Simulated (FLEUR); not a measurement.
Input and output of a self-consistent single point for BeTe (F-43m, 2 atoms in the cell) (FLEUR).

Level of theory: LDA (Perdew-Zunger), all-electron FLAPW (FLEUR), scalar-relativistic valence.

```
CELL_PARAMETERS angstrom
      0.00000     2.81500     2.81500
      2.81500     0.00000     2.81500
      2.81500     2.81500     0.00000
ATOMIC_POSITIONS crystal
  Be 0.00000 0.00000 0.00000
  Te 0.25000 0.25000 0.25000
```

Reference input (self-consistent single point, DFT, PBE, all-electron FLAPW (FLEUR), scalar-relativistic valence): Kmax = 4.5 1/bohr; GmaxXC = 22.5 1/bohr; xcFunctional = pbe; jspins = 1; l_soc = F; mode = hist; fermiSmearingEnergy = 0.00036749 Htr; mesh (inpgen div1-3) = 5 5 5; inpgen gamma flag = false; Gmax = 22.5 1/bohr; numbands = 0; maxIterBroyd = 99. This run's input differs from it in these lines:

```diff
@@ -14,2 +14,3 @@
 &comp jspins=1 /
+&exco xctyp='pz' /
 &kpt div1=5 div2=5 div3=5 /
@@ -26,3 +27,3 @@
       <coreElectrons ctail="T" frcor="F" kcrel="0" coretail_lmax="0"/>
-      <xcFunctional name="pbe" relativisticCorrections="F"/>
+      <xcFunctional name="pz" relativisticCorrections="F"/>
       <magnetism jspins="1"/>
```

Log, with long lists cut:

```
 Iteration:     1   Distance:       7.19745617 me/bohr^3
 Iteration:     2   Distance:       6.74377574 me/bohr^3
 Iteration:     3   Distance:       1.96995339 me/bohr^3
 Iteration:     4   Distance:       0.50667664 me/bohr^3
 Iteration:     5   Distance:       0.32212634 me/bohr^3
   [... 5 lines left out ...]
 Iteration:    11   Distance:       0.00011816 me/bohr^3
 Iteration:    12   Distance:       0.00013372 me/bohr^3
 Iteration:    13   Distance:       0.00001366 me/bohr^3
 Iteration:    14   Distance:       0.00000112 me/bohr^3
 Run finished successfully
 Stop message:
   Structural relaxation: Done

[file out, last iteration]
             iter=     15
[...]
          total density-effective poten   -1.1324113607E+04
          total charge density-energy d   -1.7319657085E+02
 Updated energy parameters for spin:           1
[...]
 fermi energy and band-weighting factors:

[...]
FERMIE:
          first approx. to ef    (T=0)  :   0.203436 htr   (energy of the highest occ. eigenvalue)
          number of occ. states  (T=0)  :        182
          first approx. to seigv (T=0)  : -40.604838 htr
          sum of weights of occ. states :  13.000000
          sum of semicore charge        :   0.000000 e
FERHIS:  Fermi-Energy by histogram:
          bandgap                     :   0.073591 htr
   [... lines left out ...]
          charge neutrality (T=0)     :   0.000000    (zero if the highest occ. eigenvalue is "entirely" occupied)
 Direct bandgap for spin            1 :   0.13262809843613613       Htr
 ---->    free energy=                     -6805.8568671876 htr
   [... lines left out ...]
      extrapolation for T->0
 ---->    total electron energy=           -6805.8568671876 htr
 ***** TOTAL FORCES ON ATOMS *****
 TOTAL FORCE FOR ATOM TYPE=  1  X=  0.000   Y=  0.000   Z=  0.000
                       FX_TOT= 0.000000 FY_TOT= 0.000000 FZ_TOT= 0.000000
 TOTAL FORCE FOR ATOM TYPE=  2  X=  2.660   Y=  2.660   Z=  2.660
                       FX_TOT= 0.000000 FY_TOT= 0.000000 FZ_TOT= 0.000000
 Structural relaxation: Done
```

The run converged in 14 iterations. FLEUR gives forces in its relaxation mode, with a further iteration, so its stop message speaks of a relaxation. Against the reference run the gap on the mesh goes from 2.086 to 2.003 eV. The 5 5 5 mesh leaves out X, where the conduction band of BeTe has its minimum, so both values lie above the true indirect gap of their functional.

The starting cell has typed, rounded lattice constants, without a prior relaxation at this level. Spin-orbit coupling is off. Values depend on the basis (sphere radii, cutoffs, local orbitals), which need not be converged.

Cost on one core of a shared machine: roughly 50 s.
